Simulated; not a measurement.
## Fluorite HgF2: band gap (direct or indirect) on the k points sampled by level of theory

No measured value is used here.

```tsv
level (code)	value (eV)
PBEsol+SOC	0.37
r²SCAN	1.49
dielectric-dependent PBEsol hybrid	3.52
HSE06+SOC	2.46
PBE0	3.63
```

Computed values are for a static lattice. Levels without +SOC have no spin–orbit coupling; where heavier elements are present it shifts gaps, mostly down, and can invert bands.  Values are at the measured cell. Cutoffs and k meshes differ between the levels. The program's density-functional and Hartree–Fock values are scalar-relativistic unless marked +SOC, with PAW data made under PBE.

The program is a code for electronic structure.
